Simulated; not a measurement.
SiC (F-43m), PBE, rigid bands: Condition of this run: functional PBE, cell relaxed with it. band gap 1.37 eV, N_c = 1.45e19 cm⁻³ and N_v = 1.59e20 cm⁻³ at 300 K, conductivity masses of 0.302 mₑ (electrons) and 0.688 mₑ (holes). Take k_BT = 0.02585 eV.

Problem. Find the intrinsic carrier density and the intrinsic Fermi level.

Solution. n_i = √(N_c N_v) exp(−E_g/2k_BT) = 4.80e19 × exp(−26.50) = 1.5e8 cm⁻³. The level lies (k_BT/2) ln(N_v/N_c) = 31 meV from mid-gap (positive towards the conduction band). Each 0.1 eV added to the gap lowers n_i by a factor of 6.9.

Problem. What thermal injection velocity √(2k_BT/πm) limits a ballistic channel?

Solution. 9.79e6 cm/s for electrons and 6.49e6 cm/s for holes, a ratio of √(m_h/m_e) = 1.51, for dilute carriers.

Problem. A film of it is 5 nm thick. Estimate the confinement energies in an infinite well.

Solution. ħ²π²/(2m t²) = 0.376 eV·nm²/(m/mₑ × t²) gives 49.8 meV for electrons and 21.9 meV for holes, so the gap would widen to about 1.44 eV. Finite barriers and nonparabolic bands lower this, and with several valleys or bands the heaviest mass along the normal sets the lowest level, not this average.

Rigid, parabolic bands with the computed gap; masses take one relaxation time for all states. Spin-orbit coupling is left out; where it splits the top of the valence band, N_v and the p-type Seebeck coefficient come out somewhat high without it.
